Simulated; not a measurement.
## AlAs, response to strain

The reference is AlAs in the zinc blende structure (space group F-43m, No. 216; a = 5.6780 Å). Axes: x, y, z lie along the cube axes.

Strains are applied to the cell and any free atomic positions relax; under biaxial strain the out-of-plane vector relaxes too.

Levels (PAW): r2SCAN (500 eV, without spin-orbit coupling); HSE06 (420 eV, no spin-orbit coupling).

Band gaps by level, all at the geometries relaxed with r2SCAN:

```json
[
 {"case": "base", "r2SCAN": "1.82 eV", "HSE06": "2.09 eV"},
 {"case": "biaxial strain −3.06 %, plane normal [001], relaxed out of plane", "r2SCAN": "1.55 eV", "HSE06": "1.82 eV"},
 {"case": "biaxial strain +0.74 %, plane normal [001], relaxed out of plane", "r2SCAN": "1.73 eV", "HSE06": "2.01 eV"},
 {"case": "biaxial strain +2.42 %, plane normal [110], relaxed out of plane", "r2SCAN": "1.65 eV", "HSE06": "1.94 eV"},
 {"case": "tensor shear ε_yz = −0.86 %", "r2SCAN": "1.72 eV", "HSE06": "2.00 eV"},
 {"case": "tensor shear ε_xy = −2.71 %", "r2SCAN": "1.41 eV", "HSE06": "1.70 eV"}
]
```

A biaxial case was relaxed in a doubled cell and then solved in the primitive one. Single points use the geometry relaxed with r2SCAN. HSE06 was sampled on its mesh, a few special points and the semilocal edge points, so its gap is an upper bound. Whether these cells are dynamically stable was not tested.
